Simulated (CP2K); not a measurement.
A short convergence ladder for ZrSe₂ (P-3m1, 3 atoms in the cell)

```
ZrSe2
1.0
    3.78885     0.00000     0.00000
   -1.89443     3.28124     0.00000
    0.00000     0.00000     6.17070
Zr Se
1 2
Direct
  0.00000   0.00000   0.00000
  0.33333   0.66667   0.25500
  0.66667   0.33333   0.74500
```

Base method: CP2K with PBEsol, GPW, DZVP-MOLOPT-SR-GTH basis, GTH-PBE potentials (GTH_POTENTIALS).

Base settings: CUTOFF = 500 Ry; REL_CUTOFF = 40 Ry; SMEAR/METHOD = FERMI_DIRAC; ELECTRONIC_TEMPERATURE = 116.05 K; KPOINTS/SCHEME = MONKHORST-PACK 3 3 2; GAMMA_CENTERED = T; XC_FUNCTIONAL = PBE:PBESOL; Zr/BASIS_SET = DZVP-MOLOPT-SR-GTH-q12; Zr/POTENTIAL = GTH-PBE-q12; Se/BASIS_SET = DZVP-MOLOPT-SR-GTH-q6.

Core times come from one kind of shared machine, to one figure; runs under 30 s give none.

**The size of the supercell around a displaced atom**

On ZrSe₂ (P-3m1, 3 atoms in the cell), and larger cells.

Steps: 1 x 1 x 1 supercell, one Se atom moved by 0.02 angstrom along z; 2 x 1 x 1 supercell, one Se atom moved by 0.02 angstrom along z; then 2 x 2 x 1 and 2 x 2 x 2. The k-meshes are 3 x 3 x 2, 2 x 3 x 2, 2 x 2 x 2 and 2 x 2 x 1. In the plane they are thinned less than the cell grows, so the first two steps mix denser sampling with the effect of cell size; only the last step changes the size alone.

Only quantities that move along the ladder and can be compared are tabulated.

```csv
atoms,largest change of a force by the displacement (eV/Å),core time / last (rough)
3,0.1656,0.2
6,0.1570,0.3
12,0.1504,0.5
24,0.1443,1
```

Smallest size that holds the largest change of a force by the displacement within 0.005 eV/Å: not settled: the last two steps still differ by 0.0062 eV/Å, over half the tolerance, so the ladder does not show it.

On the base run: the starting cell has typed, rounded lattice constants, without a prior relaxation at this level. Its lattice was rescaled by up to half a per cent. Values carry the incompleteness of an atom-centred basis. The potentials were made for another functional than the one used.

Left out of this page: 1 run of the series stopped by limits of time or memory.
